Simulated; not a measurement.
We look at the formation energy of MgAl3N3O (Pm) from the elements. Reaction: Mg (hcp) + 3 Al (fcc) + 1/2 O2 (gas) + 3/2 N2 (gas) → MgAl3N3O (Pm). A negative value means that the right-hand side lies lower. The value is per atom of the solid.

MgAl3N3O (Pm), 8 atoms in the cell; this is a structure built by hand that this text hasn't matched to a measured one, k-point mesh 10×8×6 on the run's own vectors.
```
CELL_PARAMETERS angstrom
      0.00000    -3.17209     0.00000
     -5.08576     0.00000     0.00464
      0.00501     0.00000    -5.53087
ATOMIC_POSITIONS crystal
  Mg 0.00000 0.51092 0.66602
  Al 0.50000 0.98409 0.84638
  O  0.00000 0.09463 0.66584
  N  0.50000 0.62967 0.84933
  Al 0.50000 0.51343 0.16410
  Al 0.00000 0.99197 0.32140
  N  0.50000 0.12787 0.16884
  N  0.00000 0.62743 0.31810
```

Mg (hcp, P6₃/mmc), 2 atoms in the cell, k-point mesh 24×24×12 on the run's own vectors. Conventional cell: a = 3.195 Å, b = 3.195 Å, c = 5.196 Å, α = 90.00°, β = 90.00°, γ = 120.00°.

Al (fcc, Fm-3m), 1 atom in the cell, k-point mesh 26×26×26 on the run's own vectors. Conventional cell: a = 4.041 Å, b = 4.041 Å, c = 4.041 Å, α = 90.00°, β = 90.00°, γ = 90.00°.

An isolated O2 molecule (triplet) in a box of 11 × 11 × 13 Å.

An isolated N2 molecule (singlet) in a box of 11 × 11 × 13 Å.

All numbers come from an electronic-structure code, plane waves with PAW, its PAW set soft_1, cutoff 420 eV, 500 eV for r2SCAN. The structures are at rest with PBE; other levels are single points on them. HSE06 runs on coarser k-point meshes, mended by the PBE difference between the two meshes. Some cells are metallic or hold partly filled levels, where a hybrid on a coarse mesh is less sure. Neutral cells; Fermi-Dirac smearing of at most 0.10 eV in the solids, energies taken to zero width. The lattices are those relaxed with PBE, so at other levels the solids can be strained, which adds to the spread. A dispersion term (D3(BJ), or D4 for r2SCAN) was computed beside these levels and is taken off wherever the name lacks it. Space groups of crystals are read within 0.01 Å. Nuclei at rest; no vibrational terms. The structures are the rest points that the relaxations reached, not proven lowest.

**Question.** Give the value at the level r2SCAN.

**Answer.** -1.75 eV/atom, for Mg (hcp) + 3 Al (fcc) + 1/2 O2 (gas) + 3/2 N2 (gas) → MgAl3N3O (Pm).

**Question.** How does the value move with the functional?

**Answer.** 
| Level | value (eV/atom) | less r2SCAN |
|---|---|---|
| HSE06 | -1.63 | 0.12 |

The levels shown span 0.12 eV/atom, from r2SCAN (-1.75) to HSE06 (-1.63).
